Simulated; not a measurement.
**Point defect I on the S site in monolayer 1T SnS2**

These are PBE, PAW (plane waves to 420 eV) values and carry that method's errors. Cell and caveats: 48-site cell; 3×3×1 Γ-centred k-points; start: the S site; no spin–orbit coupling; not converged in cell size.

Neighbours after relaxation, in Å: of the I atom: Sn 3.11, Sn 3.11, Sn 3.11.

| charge | moment (μB) | largest move off a lattice site (Å) |
|---|---|---|
| 0† | quenched | 0.65 |

† Not settled in this cell, so no level is given: charge 0: a level filled in part.

Starting moments that weren't kept: charge 0 began with 1 μB and ended with 0.0.

All states together cost around 80 core-minutes (rough).
